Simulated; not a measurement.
Pressure series in NaF

Consider NaF in the rock salt structure (space group Fm-3m, No. 225; a = 4.629 Å).

Cell and atoms are relaxed at each pressure.

All numbers come from PBEsol (PAW, no SOC).

| change | band gap | density |
|---|---|---|
| base | 6.20 eV | 2.81 g/cm³ |
| pressure −2 GPa | 5.97 eV | 2.69 g/cm³ |
| pressure −1 GPa | (withheld) | 2.75 g/cm³ |
| pressure 0.3 GPa | (withheld) | 2.83 g/cm³ |
| pressure 0.7 GPa | 6.27 eV | 2.85 g/cm³ |
| pressure 1.5 GPa | 6.35 eV | 2.89 g/cm³ |
| pressure 3 GPa | 6.49 eV | 2.97 g/cm³ |
| pressure 5 GPa | (withheld) | (withheld) |
| pressure 7.5 GPa | 6.86 eV | 3.16 g/cm³ |
| pressure 10 GPa | 7.04 eV | 3.26 g/cm³ |

Problem. What belongs in the blanks?

Solution. 
- pressure −1 GPa, band gap: 6.09 eV
- pressure 0.3 GPa, band gap: 6.23 eV
- pressure 5 GPa, band gap: 6.67 eV
- pressure 5 GPa, density: 3.06 g/cm³

Load acts through the strain it causes; cell and atoms are relaxed under it. Whether these cells are dynamically stable was not tested. No other phases were tried under pressure.
